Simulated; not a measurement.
The reference is InP in the zinc blende structure (space group F-43m, No. 216).

```
CELL_PARAMETERS angstrom
      0.00000     2.97990     2.97990
      2.97990     0.00000     2.97990
      2.97990     2.97990     0.00000
ATOMIC_POSITIONS crystal
  P  0.75000 0.75000 0.75000
  In 0.00000 0.00000 0.00000
```

Cartesian axes are those of the cell as printed.

All numbers come from Kohn–Sham DFT with the PBE functional, run with PAW and 420 eV plane waves, no SOC, earlier PAW set.

Strains are applied to the cell and any free atomic positions relax.

One change was made to it. Results:

The valence-band top at Γ (three highest levels, from the VBM) changes from 0.00, 0.00, 0.00 eV to 0.00, 0.00, -0.19 eV; the band gap decreases by 0.29 eV (0.44 eV → 0.15 eV).

**Question.** Name the change that was made.
A. uniaxial strain ε_yy = +4.13 %
B. tensor shear ε_xy = −1.59 %
C. uniaxial strain ε_xx = +1.56 %

**Answer.** A, uniaxial strain ε_yy = +4.13 %. For comparison, the band gap in the other runs: uniaxial strain ε_xx = +1.56 % gives 0.33 eV; tensor shear ε_xy = −1.59 % gives 0.33 eV.

Stability against distortions was not tested. A zero or small gap of InP under uniaxial strain ε_yy = +4.13 % can be the functional's error rather than a property of the material.
